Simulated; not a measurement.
The reference is SnSe₂ in the CdI2 type structure (space group P-3m1, No. 164; a = 3.826 Å, c = 6.231 Å; layered, stacked along the Cartesian z axis).

Structures relaxed with Kohn–Sham DFT with the r2SCAN+rVV10 functional, run with PAW and 500 eV plane waves, no SOC.

Base:

Simulated powder pattern, Co Kα, λ = 1.79026 Å (kinematic, ideal powder, no thermal factors, no anomalous dispersion; the 10 strongest lines at most, above 2 %, up to 2θ = 90°):

| 2θ (°) | I/Imax (%) | hkl |
|---|---|---|
| 16.52 | 43 | (001) |
| 35.63 | 100 | (011) |
| 46.46 | 56 | (102) |
| 55.80 | 32 | (110) |
| 58.61 | 9.7 | (111) |
| 61.15 | 20 | (103) |
| 67.99 | 16 | (201) |
| 70.15 | 5.5 | (004) |
| 75.46 | 14 | (022) |
| 87.44 | 8.0 | (023) |

One thing is altered: every Se is replaced by S, then cell and atoms are relaxed.

How do the reflections move or split?


Simulated powder pattern, Co Kα, λ = 1.79026 Å (kinematic, ideal powder, no thermal factors, no anomalous dispersion; the 10 strongest lines at most, above 2 %, up to 2θ = 90°):

| 2θ (°) | I/Imax (%) | hkl |
|---|---|---|
| 17.26 | 93 | (001) |
| 32.80 | 29 | (100) |
| 37.30 | 100 | (011) |
| 48.67 | 62 | (012) |
| 58.55 | 26 | (110) |
| 61.53 | 20 | (111) |
| 64.21 | 21 | (103) |
| 71.50 | 15 | (201) |
| 79.51 | 15 | (202) |
| 83.32 | 7.7 | (113) |

The indices refer to each structure's own conventional cell; one index is shown for lines that coincide.

Stability against distortions was not tested.
